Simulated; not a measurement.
```
CELL_PARAMETERS angstrom
      4.20770     0.00000     0.00000
      0.00000     6.90156     0.00000
      0.00000     0.00000    20.48075
ATOMIC_POSITIONS crystal
  In 0.00000 0.99306 0.00348
  P  0.00000 0.36590 0.99952
  In 0.50000 0.49306 0.05580
  P  0.50000 0.86590 0.05976
  Mg 0.50000 0.00206 0.17530
  S  0.50000 0.37333 0.17741
  Mg 0.00000 0.50717 0.22811
  S  0.00000 0.87411 0.22700
  Mg 0.00000 0.00471 0.33950
  S  0.00000 0.37503 0.34100
  Mg 0.50000 0.50513 0.39225
  S  0.50000 0.87512 0.39036
  Mg 0.50000 0.00514 0.50313
  S  0.50000 0.37524 0.50520
  Mg 0.00000 0.50514 0.55615
  S  0.00000 0.87524 0.55407
  Mg 0.00000 0.00513 0.66703
  S  0.00000 0.37512 0.66891
  Mg 0.50000 0.50471 0.71978
  S  0.50000 0.87503 0.71827
  Mg 0.50000 0.00717 0.83117
  S  0.50000 0.37411 0.83228
  Mg 0.00000 0.50206 0.88397
  S  0.00000 0.87333 0.88187
```

All values below come from PBE (plane waves to 420 eV, PAW). Spin–orbit coupling is left out; PBE gaps are too small against experiment. Its k-point mesh 6×4×1, Fermi–Dirac width 0.01 eV.

This cell holds two materials in layers. Name them, and give its gap.

A (10-10) superlattice of 1 layers of InP and 5 of MgS (both in the wurtzite type), in-plane lattice that of InP; the cell holds In2P2Mg10S10 (InP and MgS held in this type, which need not be the stable form).
- strain of bulk MgS held on this lattice, in plane and along the normal = +3.78 and +6.30 %, then -4.46 %
- PBE gap of the superlattice over the mesh and listed points off it = 1.57 eV
